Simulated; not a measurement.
System: rock-salt LaN. Method: PBEsol (plane waves, PAW).

Run with plane-wave cutoff 520 eV, 18×18×18 k mesh, Fermi–Dirac smearing 0.05 eV, scalar-relativistic PAW data made under PBE.

Computed at the level's own relaxed cell.

### Question
Estimate the lattice parameter a and bulk modulus B0 that the calculation returns.

### Answer

lattice parameter a: 5.251 Å
bulk modulus B0: 129 GPa

The run finds no gap.

Note: the bulk modulus is −V dP/dV from two relaxed cells at ±2 % in volume.

Spin–orbit coupling is not included; it can open a gap where bands touch, and shift volumes and moduli.

The computed numbers hold no vibrational or temperature effects.
